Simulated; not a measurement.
Start from SnTe in the rock salt structure (space group Fm-3m, No. 225).

```
CELL_PARAMETERS angstrom
      0.00000     3.11741     3.11741
      3.11741     0.00000     3.11741
      3.11741     3.11741     0.00000
ATOMIC_POSITIONS crystal
  Sn 0.00000 0.00000 0.00000
  Te 0.50000 0.50000 0.50000
```

Cartesian axes are those of the cell as printed.

Calculations: LDA (PAW, scalar-relativistic without spin-orbit coupling).

Base values:

- Shortest interatomic distance = 3.117 Å

It is then changed as follows: uniaxial strain ε_zz = −3.00 %, all other strain components held at zero; the atoms relax in the strained cell.

### Question
What does the calculation give for the energy relative to the base after the change?

### Answer
The energy rises by 14 meV/atom.

### Question
How does this affect the stress?

### Answer
The stress (xx, yy, zz, yz, xz, xy; compression positive) comes out as (0.07, 0.07, 5.24, 0.00, 0.00, 0.00) GPa.

Stability against distortions was not tested.
